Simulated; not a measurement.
We look at the energy change on adding Sn2 to slab B from Sn (white tin). Reaction: cell B + 2 Sn (white tin) → cell A. The sign is products less reactants.

Cell A: a slab of Sn (grey tin, Fd-3m) cut along (111), 7 atoms, hexagonal cell of 4.71 Å (19.2 Å²), symmetry P3m1, 10.4 Å thick under 16 Å of vacuum, in-plane vectors held at the crystal's; planes from bottom to top: H | Sn × 6, its two faces unlike (dipole correction applied); added, foreign or displaced atoms, below the bottom plane: H bound to 1 Sn at 1.75 Å; against B it holds Sn2 more, on a cell with one atom a plane; spin state with PBE: run without spin, k-point mesh 11×11×1.
```xyz
7
Lattice="4.7057 0.0000 0.0000 -2.3528 4.0752 0.0000 0.0000 0.0000 26.1873" Properties=species:S:1:pos:R:3 pbc="T T T"
H      0.0000     0.0000     7.9417
Sn     0.0000     0.0000     9.6882
Sn     0.0000     2.7168    10.6044
Sn     0.0000     2.7168    13.4731
Sn     2.3528     1.3584    14.4424
Sn     2.3528     1.3584    17.3438
Sn     0.0000     0.0000    18.2980
```

Cell B: a slab of Sn (grey tin, Fd-3m) cut along (111), 5 atoms, hexagonal cell of 4.71 Å (19.2 Å²), symmetry P3m1, 6.5 Å thick under 16 Å of vacuum, in-plane vectors held at the crystal's; planes from bottom to top: H | Sn × 4, its two faces unlike (dipole correction applied); added, foreign or displaced atoms, below the bottom plane: H bound to 1 Sn at 1.75 Å; spin state with PBE: run without spin, k-point mesh 11×11×1.
```
Sn4H
1.0
    4.70569     0.00000     0.00000
   -2.35284     4.07524     0.00000
    0.00000     0.00000    22.41868
H Sn
1 4
Cartesian
  0.00000   0.00000   7.96296
  0.00000   0.00000   9.71274
  0.00000   2.71683  10.64046
  0.00000   2.71683  13.51956
  2.35284   1.35841  14.48807
```

Reference: Sn (white tin, I4₁/amd), 2 atoms in the cell, k-point mesh 22×22×22 on the run's own vectors. Conventional cell: a = b = 5.9457 Å, c = 3.2170 Å, α = β = γ = 90.00°.

All numbers come from an electronic-structure code, plane waves with PAW, the program's default PAW set, cutoff 420 eV, 500 eV for r2SCAN. The structures are at rest with PBE, within the held lattices; other levels are single points on them. Neutral cells; Fermi-Dirac smearing of at most 0.10 eV in the solids, energies taken to zero width. The lattices are those relaxed with PBE, so at other levels the solids can be strained, which adds to the spread. A dispersion term (D3(BJ), or D4 for r2SCAN) was computed beside these levels and is taken off wherever the name lacks it. No zero-point or thermal terms. No structure search was made; lower ones may exist. The runs are scalar-relativistic, without spin-orbit coupling. No correction for cell size. Cell A has symmetry P3m1 and got no random move, so less symmetric positions, which may lie lower, weren't tried. Cell B has symmetry P3m1 and got no random move, so less symmetric positions, which may lie lower, weren't tried.

### Question
Predict the value from r2SCAN.

### Answer
-0.32 eV, for cell B + 2 Sn (white tin) → cell A.

### Question
List the value at the remaining levels and say how far they part.

### Answer
| Functional | value (eV) | less r2SCAN |
|---|---|---|
| PBE | -0.15 | 0.17 |

The levels span 0.17 eV, from r2SCAN (-0.32) to PBE (-0.15).
